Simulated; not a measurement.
Starting geometry of a relaxation of a model of amorphous carbon (C64), as a machine-learned potential (CHGNet) and a short ab initio anneal left it, thermal displacements included (the thermostat lags, so the frame can be far hotter than the set 300 K). It is a model cell: composition and starting density were chosen by hand, and all elements were melted together.

```xyz
64
Lattice="8.7939 0.0000 0.0000 0.0000 8.7939 0.0000 0.0000 0.0000 8.7939" Properties=species:S:1:pos:R:3 pbc="T T T"
C      6.1362     1.7923     7.3049
C      6.6388     6.8808     6.7733
C      7.9014     5.7018     4.9262
C      5.7595     1.2328     8.6173
C      5.5309     1.9050     4.4722
C      3.3767     5.9750     4.6628
C      8.1719     7.9231     4.9805
C      8.1769     2.3989     3.0838
C      6.9921     3.5193     3.4733
C      4.4112     3.9034     4.3025
C      4.0900     1.4679     4.8116
C      2.9442     2.9169     1.3057
C      3.4786     3.0188     6.5334
C      1.7683     2.4647     2.0203
C      0.5586     2.9728     2.3199
C      6.4427     0.9532     5.0132
C      6.5235     5.5323     7.4191
C      5.4657     2.2114     0.7034
C      6.3788     3.3705     0.2752
C      7.1493     5.7585     0.1433
C      2.9499     7.1717     3.8986
C      6.8888     4.5731     2.4261
C      3.0802     5.2696     5.8037
C      5.6790     3.0375     3.8933
C      3.3162     1.7647     6.1503
C      7.5269     6.8777     5.6763
C      5.7354     8.6745     8.5292
C      3.6332     1.3016     3.5362
C      2.6929     5.2887     7.2705
C      6.5702     0.7274     6.4999
C      2.8314     3.9649     0.2640
C      2.1686     6.0676     8.3426
C      5.0328     6.1121     3.0536
C      6.9383     4.1279     1.1529
C      0.5320     7.4937     4.2743
C      0.6649     4.3618     2.2215
C      4.8116     8.4136     2.2214
C      8.4507     6.0354     8.6850
C      7.2127     4.4991     5.3807
C      5.4869     7.9213     0.9769
C      2.3280     5.4059     0.6612
C      0.8036     6.8495     8.3289
C      4.2831     0.9516     2.3739
C      2.1050     1.4541     3.0299
C      6.2133     5.9709     2.3534
C      4.4183     5.3419     4.0396
C      4.2123     2.1540     1.4357
C      2.6645     0.7990     6.8157
C      1.3658     5.3881     1.7094
C      6.1976     8.1690     7.2291
C      4.1995     7.2587     2.9242
C      1.8883     0.0121     7.3415
C      6.1338     6.6321     1.0671
C      0.0254     6.1641     4.0431
C      7.6874     0.4041     4.5628
C      3.6151     4.0710     5.6031
C      0.3806     5.5674     2.7651
C      8.4894     1.1702     3.7113
C      6.6813     4.3846     6.6789
C      1.1517     8.3221     8.2731
C      1.6577     8.0686     3.8724
C      6.5244     3.2071     7.4714
C      1.2906     0.5709     3.4737
C      3.2729     3.8658     7.7359
```

Level of theory: PBE, scalar-relativistic without spin-orbit coupling (plane waves to 420 eV, PAW). Sampling: one k-point at (1/4, 1/4, 1/4); Fermi-Dirac width 0.05 eV; no spin polarisation. The cell may change its shape at fixed volume.

Bonds are counted up to C-C 1.78 Å.

Problem. What does the relaxation do?

Solution. The energy falls by 243 meV/atom in 17 steps, and the largest force component goes from 7.77 to 0.021 eV/Å. The run converged. Stress components of up to 1.1 GPa stay. Mean coordination at one set of cut-offs (metal atoms count anions alone where O, N, F or Cl are present): C 2.91 to 2.94. A later run seeded with moments kept them and lay lower, so this end isn't the lowest state found.

Problem. Which 12 atoms move most, and how (Å, apart from the cell's own change and a common shift)?

Solution. 
```tsv
atom	dx	dy	dz
C60	-0.01	-0.20	-0.58
C38	-0.03	0.55	-0.01
C34	-0.45	-0.25	0.14
C41	-0.35	-0.37	-0.14
C9	0.15	0.10	0.41
C64	-0.42	-0.05	-0.13
C19	-0.40	0.02	-0.12
C20	0.06	0.39	-0.10
C8	0.16	0.13	0.34
C32	-0.30	-0.20	-0.17
C10	0.26	0.24	0.16
C31	-0.28	-0.22	-0.07
```
